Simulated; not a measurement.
Results of HSE06 (PAW) for L1₀ (CuAu-type) TiAl.

Settings: plane-wave cutoff 520 eV, 12×12×8 k mesh (along the axes of the cell as run), Fermi–Dirac smearing of the program's default width, no spin polarisation, scalar-relativistic PAW data made under PBE.

Computed at the level's own relaxed cell.

```yaml
crystal:
  lattice:
    - [2.81003, 0.00000, 0.00000]
    - [0.00000, 2.81003, 0.00000]
    - [0.00000, 0.00000, 4.05894]
  atoms:
    - { symbol: Ti, position: [0.00000, 0.00000, 0.00000] }
    - { symbol: Al, position: [0.50000, 0.50000, 0.50000] }
```

Give the elastic tensor (Voigt notation, GPa, ions relaxed, in the Cartesian axes of the cell as printed).


```
  225.6    68.0    79.0     0.0     0.0     0.0
   68.0   225.6    79.0     0.0     0.0     0.0
   79.0    79.0   196.4     0.0     0.0     0.0
    0.0     0.0     0.0   124.8     0.0     0.0
    0.0     0.0     0.0     0.0   124.8     0.0
    0.0     0.0     0.0     0.0     0.0    56.0
```

Measured, for comparison: elastic constant C11 187 GPa, elastic constant C12 75 GPa, elastic constant C44 109 GPa, elastic constant C33 183 GPa (0 K, extrapolated to 0 K, Ti-56 at.% Al crystal; axes of the face-centred tetragonal cell; as tabulated in Qi et al. (2023), arXiv:2305.11825). The a and b axes of the cell printed above lie along the basal face diagonals of that face-centred cell, so C11 and C12 can't be compared before the tensor is rotated about c; C33 and C44 are the same in both sets of axes. Computed less measured: elastic constant C44 +15 %, elastic constant C33 +7 %.

Note: hybrids on metals are sensitive to the k mesh.

Static lattice: no zero-point or thermal effects.
